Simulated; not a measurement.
## Effect of uniaxial strain ε_xx = +3.00 % on SnO

Start from SnO (space group P4/nmm, No. 129; a = 3.7685 Å, c = 4.5571 Å; layered, stacked along the Cartesian z axis; relaxed with 0.1 eV smearing). Axes: x, y, z lie along a, b, c of the conventional cell.

It is then changed as follows: the cell is stretched by 3.00 % along x with no lateral relaxation, atoms relaxed at fixed cell.

All numbers come from DFT with PBEsol-D3(BJ), PAW potentials and a 420 eV plane-wave cutoff, no SOC. k-mesh 15×15×13 (Γ-centred); smearing 0.1 eV (Fermi–Dirac).

The volume per atom grows by 0.485 Å³ to 16.66 Å³ and the energy rises by 4.5 meV/atom. The band gap stays zero and the stress (xx, yy, zz, yz, xz, xy; compression positive) comes out as (-2.9, -2.4, -0.5, 0.0, 0.0, 0.0) GPa.

Stability against distortions was not tested. All final runs are without spin polarisation. A zero or small gap of SnO can be the functional's error rather than a property of the material.
